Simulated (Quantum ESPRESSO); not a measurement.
Input and output of a self-consistent single point for ZrIn3 (I4/mmm, 4 atoms in the cell) (Quantum ESPRESSO)

Level of theory: PBEsol, PseudoDojo standard norm-conserving (PBESOL) pseudopotentials (plane waves; Quantum ESPRESSO).

The input file:

```fortran
&CONTROL
 calculation = 'scf'
 outdir = './work'
 pseudo_dir = './'
 tprnfor = .true.
 tstress = .true.
/
&SYSTEM
 ibrav = 0
 nat = 4
 ntyp = 2
 ecutwfc = 70
 occupations = 'smearing'
 smearing = 'fd'
 degauss = 0.0073499
/
&ELECTRONS
 conv_thr = 1.0d-9
/
ATOMIC_SPECIES
Zr    91.2240  Zr.upf
In   114.8180  In.upf
ATOMIC_POSITIONS {alat}
Zr    0.00000000    0.00000000    0.00000000
In    0.36858879    0.00000000    0.42669796
In    0.00000000    0.36858879    0.42669796
In    0.00000000    0.00000000    0.85339593
K_POINTS {automatic}
7 7 7  0 0 0
CELL_PARAMETERS {angstrom}
  -2.15005900     2.15005900     4.97804500
   2.15005900    -2.15005900     4.97804500
   2.15005900     2.15005900    -4.97804500
```

The program printed (abridged):

```
     Message from routine setup:
     using ibrav=0 with symmetry is DISCOURAGED, use correct ibrav instead
     G-vector sticks info
     --------------------
     sticks:   dense  smooth     PW     G-vecs:    dense   smooth      PW
     Sum        2413    2413    703                49207    49207    7815

     bravais-lattice index     =            0
     lattice parameter (alat)  =      11.0232  a.u.
     unit-cell volume          =     621.1781 (a.u.)^3
     number of atoms/cell      =            4
     number of atomic types    =            2
     number of electrons       =        51.00
     number of Kohn-Sham states=           31
     kinetic-energy cutoff     =      70.0000  Ry
     charge density cutoff     =     280.0000  Ry
     scf convergence threshold =      1.0E-09
     mixing beta               =       0.7000
     number of iterations used =            8  plain     mixing
     Exchange-correlation= PBESOL
                           (   1   4  10   8   0   0   0)

     crystal axes: (cart. coord. in units of alat)
               a(1) = (  -0.368589   0.368589   0.853396 )
               a(2) = (   0.368589  -0.368589   0.853396 )
               a(3) = (   0.368589   0.368589  -0.853396 )

     reciprocal axes: (cart. coord. in units 2 pi/alat)
               b(1) = (  0.000000  1.356525  0.585895 )
               b(2) = (  1.356525  0.000000  0.585895 )
               b(3) = (  1.356525  1.356525  0.000000 )

     ./Zr.upf
     Pseudo is Norm-conserving + core correction, Zval = 12.0
     Using radial grid of 1604 points,  6 beta functions with:

     ./In.upf
     Pseudo is Norm-conserving + core correction, Zval = 13.0
     Using radial grid of 1940 points,  6 beta functions with:

     atomic species   valence    mass     pseudopotential
     Zr               12.00    91.22400     Zr( 1.00)
     In               13.00   114.81800     In( 1.00)

     16 Sym. Ops., with inversion, found

   Cartesian axes

     site n.     atom                  positions (alat units)
         1        Zr     tau(   1) = (   0.0000000   0.0000000   0.0000000  )
         2        In     tau(   2) = (   0.3685888   0.0000000   0.4266980  )
         3        In     tau(   3) = (   0.0000000   0.3685888   0.4266980  )
         4        In     tau(   4) = (   0.0000000   0.0000000   0.8533959  )

     number of k points=    40  Fermi-Dirac smearing, width (Ry)=  0.0073
                       cart. coord. in units 2pi/alat
        k(    1) = (   0.0000000   0.0000000   0.0000000), wk =   0.0058309
        k(    2) = (   0.1937893   0.1937893   0.0000000), wk =   0.0233236
        k(    3) = (   0.3875786   0.3875786   0.0000000), wk =   0.0233236
   [... 37 lines left out ...]

     Dense  grid:    49207 G-vectors     FFT dimensions: (  60,  60,  60)

     Initial potential from superposition of free atoms

     starting charge      50.9873, renormalised to      51.0000

     Self-consistent Calculation

     iteration #  1     ecut=    70.00 Ry     beta= 0.70
     Davidson diagonalization with overlap
     ethr =  1.00E-02,  avg # of iterations =  2.6

     Threshold (ethr) on eigenvalues was too large:
     Diagonalizing with lowered threshold

     Davidson diagonalization with overlap
     ethr =  1.51E-04,  avg # of iterations =  5.6

     total energy              =    -499.03125396 Ry
     estimated scf accuracy    <       0.08666172 Ry

     iteration #  2     ecut=    70.00 Ry     beta= 0.70
     Davidson diagonalization with overlap
     ethr =  1.70E-04,  avg # of iterations =  4.4

     total energy              =    -499.03615432 Ry
     estimated scf accuracy    <       0.11262023 Ry

     iteration #  3     ecut=    70.00 Ry     beta= 0.70
     Davidson diagonalization with overlap
     ethr =  1.70E-04,  avg # of iterations =  3.8

     total energy              =    -499.06211786 Ry
     estimated scf accuracy    <       0.01057191 Ry

   [... 5 blocks of this kind left out ...]

     iteration #  9     ecut=    70.00 Ry     beta= 0.70
     Davidson diagonalization with overlap
     ethr =  2.16E-11,  avg # of iterations =  5.5

     total energy              =    -499.06420449 Ry
     estimated scf accuracy    <          1.8E-09 Ry

     iteration # 10     ecut=    70.00 Ry     beta= 0.70
     Davidson diagonalization with overlap
     ethr =  3.63E-12,  avg # of iterations =  2.4

     End of self-consistent calculation

          k = 0.0000 0.0000 0.0000 (  6153 PWs)   bands (ev):

   -36.5147 -14.5826 -14.5826 -14.5156  -2.2277  -2.0210  -1.9665  -1.8301
    -1.8301  -1.7760  -1.7760  -1.7553  -1.7212  -1.6877  -1.5319  -1.5003
    -1.5003  -1.4827  -1.2632   3.0757   8.8995  10.0660  11.4347  11.4347
    11.5010  12.4388  13.9441  14.4434  14.4434  15.8246  16.2708

          k = 0.1938 0.1938 0.0000 (  6137 PWs)   bands (ev):

   -36.5143 -14.5904 -14.5874 -14.5150  -2.1596  -1.9678  -1.9189  -1.8572
    -1.7979  -1.7802  -1.7786  -1.7353  -1.6877  -1.6667  -1.5744  -1.5466
    -1.5218  -1.5073  -1.3455   3.4491   9.1325   9.8834   9.9079  11.1219
    11.5448  12.0741  14.3020  14.8114  14.9662  15.0708  15.5502

   [... 38 blocks of this kind left out ...]

     the Fermi energy is    12.5974 ev

!    total energy              =    -499.06420449 Ry
     estimated scf accuracy    <          9.6E-11 Ry
     smearing contrib. (-TS)   =      -0.00354072 Ry
     internal energy E=F+TS    =    -499.06066377 Ry

     The total energy is F=E-TS. E is the sum of the following terms:
     one-electron contribution =    -100.54626249 Ry
     hartree contribution      =      89.81583176 Ry
     xc contribution           =    -138.96039016 Ry
     ewald contribution        =    -349.36984288 Ry

     convergence has been achieved in  10 iterations

     Forces acting on atoms (cartesian axes, Ry/au):

     atom    1 type  1   force =     0.00000000    0.00000000    0.00000000
   [... zero for the other atoms too ...]

     Total force =     0.000000     Total SCF correction =     0.000000

          total   stress  (Ry/bohr**3)                   (kbar)     P=      -40.56
  -0.00028168   0.00000000  -0.00000000          -41.44        0.00       -0.00
   0.00000000  -0.00028168   0.00000000            0.00      -41.44        0.00
  -0.00000000   0.00000000  -0.00026375           -0.00        0.00      -38.80

   JOB DONE.
```

The run converged in 10 iterations.

The starting cell comes from a database of computed structures (which also holds hypothetical and non-ambient phases and stackings), without a prior relaxation at this level. Its lattice was rescaled by a random factor within 2.5 % of one. With a pressure of about -4 GPa the cell is away from its equilibrium volume at this level.

Cost on one core of a shared machine: roughly 3 min.
